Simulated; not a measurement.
We consider CsCl-type TlI (high-temperature phase), described by LDA (plane waves, PAW).

Settings: plane-wave cutoff 500 eV, 10×10×10 k mesh, gaussian smearing 0.02 eV, scalar-relativistic PAW data made under PBE.

Computed at the level's own relaxed cell.

Problem. Predict the equilibrium volume per atom, equilibrium lattice constant a and band gap.

Solution. 
* **equilibrium volume per atom**: 33.54 Å³/atom
* **equilibrium lattice constant a**: 4.063 Å
* **band gap**: 1.11 eV (on the SCF k mesh)

Note: the volume lies 9 % below that of the published cell.

Spin–orbit coupling is not included; with these elements it can move the gap by several tenths of an eV or more.

Static lattice: no zero-point or thermal effects.

Cost on a shared machine: very roughly 26 core-seconds.
